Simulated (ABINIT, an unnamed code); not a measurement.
An unnamed-code input for a self-consistent single point of KCrCl3 (P4mm, 5 atoms in the cell) (DFT, PBEsol, plane waves, PAW files made with PBE):

Unnamed-code input:
```yaml
crystal:
  lattice:
    - [4.977920, 0.000000, 0.000000]
    - [0.000000, 4.977920, 0.000000]
    - [0.000000, 0.000000, 4.970620]
  atoms:
    - { symbol: K, position_ang: [0.000000, 0.000000, 4.954515] }
    - { symbol: Cr, position_ang: [2.488960, 2.488960, 2.411099], spin: 3.0 }
    - { symbol: Cl, position_ang: [2.488960, 0.000000, 2.412540] }
    - { symbol: Cl, position_ang: [0.000000, 2.488960, 2.412540] }
    - { symbol: Cl, position_ang: [2.488960, 2.488960, 4.896260] }
kpoints:
  mp_grid: { grid: [5, 5, 5] }
hamiltonian:
  xc: pbesol
  pseudopotentials: { paw: { folder: ./paw }, kind: paw }
magnetization:
  spin_polarized: true
scf:
  occupations: { method: fermi_dirac, width: 0.01 Ry }
output:
  forces: true
  eigenvalues: true
  stress: true
```

Q: Give the ABINIT input for the same structure, mesh, smearing and functional.

A: This is the input that was run; spellings and numerical settings could be chosen otherwise.

```
# KCrCl3, PseudoDojo nc-sr-04 PBEsol standard
pp_dirpath "./"
pseudos "K.upf, Cr.upf, Cl.upf"
acell 3*1.0
rprim
         9.4069054703    0.0000000000    0.0000000000
         0.0000000000    9.4069054703    0.0000000000
         0.0000000000    0.0000000000    9.3931104696
natom 5
ntypat 3
znucl 19 24 17
typat 1 2 3 3 3
xcart
         0.0000000000    0.0000000000    4.9545151912
         2.4889600000    2.4889600000    2.4110986434
         2.4889600000    0.0000000000    2.4125401232
         0.0000000000    2.4889600000    2.4125401232
         2.4889600000    2.4889600000    4.8962595248
      Angstrom
ecut 47
nsppol 2
spinat
      0 0 0
      0 0 3
      0 0 0
      0 0 0
      0 0 0
occopt 3
tsmear 0.136 eV
nband 31
kptopt 1
ngkpt 5 5 5
nshiftk 1
shiftk 0 0 0
nstep 50
toldfe 1.0e-09
prtwf 0
prtden 0
```

Basis settings and potentials, where a program has them, do not carry over. This input uses DFT, PBEsol, plane waves, norm-conserving pseudopotentials (PseudoDojo nc-sr-04 PBEsol standard). The width in Ry is rounded to four decimals. Both were run: pressure -2.20 GPa in the unnamed code and -2.15 in ABINIT; largest force 0.014 eV/Å in the unnamed code and 0.014 in ABINIT; size of the net moment 0.80 μB/atom in the unnamed code and 0.80 in ABINIT. The unnamed code's pressure is the one without its finite-basis correction.

On ABINIT: the starting cell comes from a database of computed structures (which also holds hypothetical and non-ambient phases and stackings), without a prior relaxation at this level. With one magnetic atom in the cell only a parallel order is possible.

On the unnamed code: the starting cell comes from a database of computed structures (which also holds hypothetical and non-ambient phases and stackings), without a prior relaxation at this level. With one magnetic atom in the cell only a parallel order is possible.
